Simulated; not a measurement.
zinc blende ZnS, (110) cell, strained to Si +2.0% (held in plane at the lattice of Si strained by +2 %): strain +2.53 and +2.45 % in plane, -1.58 % along the normal after relaxing.

```xyz
4
Lattice="3.9464 0.0000 0.0000 0.0000 5.5767 0.0000 0.0000 0.0000 3.7884" Properties=species:S:1:pos:R:3 pbc="T T T"
Zn     0.0000     0.0165     0.0000
S      1.9732     1.3777     0.0000
Zn     1.9732     2.8049     1.8942
S      0.0000     4.1660     1.8942
```

Levels used, each named beside its values: PBE (plane waves to 420 eV, PAW); PBE with spin-orbit coupling (plane waves to 420 eV, PAW); HSE06 (plane waves to 420 eV, PAW); HSE06 with spin-orbit coupling (plane waves to 420 eV, PAW). Geometries and values that name no level are of the first. Values not marked SOC have no spin–orbit coupling; PBE gaps are too small against experiment. Its k-point mesh 8×6×8, Fermi–Dirac width 0.01 eV. HSE06 ran on meshes of its own (5×4×5, 4×3×5); its edges and gaps are taken over the mesh and over extra points off it, mostly where PBE has its edges.

All levels ran on one geometry.

| level | mesh | gap (eV) | valence edge over the mean potential (eV) | conduction edge (eV) |
|---|---|---|---|---|
| PBE | 8×6×8 | 1.73 | 2.01 | 3.74 |
| HSE06 | 5×4×5 | 2.91 | 1.30 | 4.21 |
| PBE+SOC | 8×6×8 | 1.72 | 2.02 | 3.74 |
| HSE06+SOC | 4×3×5 | 2.91 | 1.31 | 4.22 |
